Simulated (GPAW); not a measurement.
Worked example: self-consistent single point of a (111) slab of Yb (cut from a parent of space group no. 225; 2 atoms in the cell) in GPAW.

Computed with PBE, GPAW PAW datasets PBE (gpaw-data 1.0.1) (plane waves; GPAW 25.7.0).

The change in words: vacuum of 6 angstrom (first run: 14 Å); pbc: True → (True, True, False); poissonsolver: default → dipolelayer xy. Reference geometry:
```xyz
2
Lattice="3.8943 0.0000 0.0000 1.9472 3.3726 0.0000 0.0000 0.0000 17.1797" Properties=species:S:1:pos:R:3 pbc="T T T"
Yb     0.0000     0.0000     7.0000
Yb     1.9472     1.1242    10.1797
```

Reference input (self-consistent single point, DFT PBE, plane waves, GPAW PAW datasets PBE (gpaw-data 1.0.1)): mode = pw; ecut = 850 eV; xc = PBE; kpts = 5 5 1; mesh shift (steps) = 0 0 0; occupations.name = fermi-dirac; occupations.width = 0.1 eV; nbands = -8; convergence.density = 1e-05 e/electron; symmetry.symmorphic = false; symmetry.tolerance = 0.0005; maxiter = 100. This run's input differs from it in these lines:

```diff
@@ -1,3 +1,2 @@
 from ase import Atoms
-from ase.units import GPa
 from gpaw import GPAW
@@ -7,6 +6,6 @@
                     [1.947160, 3.372580, 0.000000],
-                    [0.000000, 0.000000, 17.179692]],
-              scaled_positions=[[0.000000, 0.000000, 0.407458],
-                                [0.333333, 0.333333, 0.592542]],
-              pbc=True)
+                    [0.000000, 0.000000, 9.179686]],
+              scaled_positions=[[0.000000, 0.000000, 0.326809],
+                                [0.333333, 0.333333, 0.673191]],
+              pbc=(True, True, False))
 
@@ -19,2 +18,3 @@
             symmetry={'symmorphic': False, 'tolerance': 0.0005},
+            poissonsolver={'dipolelayer': 'xy'},
             maxiter=100,
@@ -29,4 +29,2 @@
 print(forces.round(5))
-stress = atoms.get_stress()
-print('Stress (GPa, Voigt):', (stress / GPa).round(4))
```

Log, with long lists cut:

```
     iter     time        total  log10-change:
                         energy   eigst   dens
iter:   1 --:--:--    -7.542332
iter:   2 --:--:--    -2.362663   -0.44  -0.92
iter:   3 --:--:--    -2.053297   -1.76  -1.57
iter:   4 --:--:--    -2.055038   -1.10  -1.63
iter:   5 --:--:--    -1.705991   -2.46  -1.40
iter:   6 --:--:--    -1.535434   -2.53  -1.55
iter:   7 --:--:--    -1.708204   -2.40  -1.75
iter:   8 --:--:--    -1.543968   -2.47  -1.58
iter:   9 --:--:--    -1.488564   -2.29  -1.85
iter:  10 --:--:--    -1.489322   -3.20  -2.30
iter:  11 --:--:--    -1.487862c  -4.31  -2.38
iter:  12 --:--:--    -1.501379c  -3.02  -2.34
iter:  13 --:--:--    -1.496302c  -4.65  -2.53
iter:  14 --:--:--    -1.512401c  -3.24  -2.52
iter:  15 --:--:--    -1.500603c  -4.13  -2.76
   [... 4 lines left out ...]
iter:  20 --:--:--    -1.500411c  -5.92  -3.64
iter:  21 --:--:--    -1.500661c  -6.65  -3.79
iter:  22 --:--:--    -1.500706c  -7.20  -3.93
iter:  23 --:--:--    -1.500680c  -7.08  -4.02
iter:  24 --:--:--    -1.500706c  -7.74c -4.46
iter:  25 --:--:--    -1.500723c  -8.16c -4.49
iter:  26 --:--:--    -1.500704c  -8.09c -4.64
iter:  27 --:--:--    -1.500701c  -8.46c -4.76
iter:  28 --:--:--    -1.500703c  -9.16c -4.92
iter:  29 --:--:--    -1.500697c  -8.11c -5.01c
Converged after 29 iterations.

Dipole moment: (-2.733340, -1.578095, 0.000000) |e|*Ang

Energy contributions relative to reference atoms: (reference = -765170.545283)

Kinetic:        -43.137750
Potential:      +40.429781
External:        +0.000000
XC:              +0.881503
Entropy (-ST):   -0.220743
Local:           +0.436140
SIC:             +0.000000
--------------------------
Free energy:     -1.611068
Extrapolated:    -1.500697

Dipole-layer corrected work functions: 3.291310, 3.291310 eV

Showing only first 2 kpts
 Kpt  Band  Eigenvalues  Occupancy
  0    22      2.34201    1.96780
  0    23      2.34327    1.96740
  0    24      2.52081    1.82179
  0    25      4.67298    0.00000

  1    22      2.31490    1.97535
  1    23      2.32468    1.97285
  1    24      2.73972    1.06767
  1    25      4.43722    0.00000

Fermi level: 2.75327

No gap
No difference between direct/indirect transitions
Energy (eV): -1.500697

Forces in eV/Ang:
  0 Yb    0.00000    0.00000    0.21987
  1 Yb    0.00000   -0.00000   -0.21987
```

The run converged in 29 iterations. Against the reference run the free energy goes up by 13.0 meV/atom and the largest force goes from 0.321 to 0.220 eV/Å. A vacuum of 6 Å leaves only 3 Å beyond each outer atom, too little for the density to die away and the potential to flatten. The printed work function is therefore not a converged value for Yb(111), and the slab is only two layers thick.

The starting cell has typed, rounded lattice constants, without a prior relaxation at this level. The slab is cut from that crystal, and its faces are unrelaxed. Its lattice was rescaled by up to half a per cent. Spin polarisation is off.

Cost on one core of a shared machine: roughly 60 s.
